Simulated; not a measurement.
An H-capped InSb nanowire along [111], 14 atoms a period besides the caps, relaxed period 11.548 Å, atoms relaxed at each strain.

```tsv
strain	energy (meV a period)	axial force (nN)
-0.015	+7.9	-0.13
+0.015	+5.8	+0.12
```

The numbers are results of PBE (plane waves to 420 eV, PAW), not measurements. Mesh 1×1×4. No spin polarisation. Isolated but for its images some 11 Å away. An idealised model, cut from the bulk lattice. Only distortions within the start's symmetry and period were free. Values not marked SOC lack spin–orbit coupling. Buckling under compression is shut out by symmetry and the short period. Energies are free energies at a Fermi–Dirac width of 0.02 eV, from the unstrained cell.

Largest distance between nuclei across the axis 8.6 Å.

Problem. Work out the axial stiffness dF/dε in two ways, and what it means for a modulus.

Solution. From the forces: (+0.12 − (-0.13))/0.030 = 8.3 nN. From the energies: (E₊ + E₋)/(ε² c) = 0.0137 eV/(0.015² × 11.548 Å) = 5.27 eV/Å = 8.4 nN. The two agree to within 2 %. A modulus needs an area, which is a convention at this size: a disc as wide as the nuclei (8.6 Å) gives 14 GPa, one 2.5 Å wider 9 GPa.
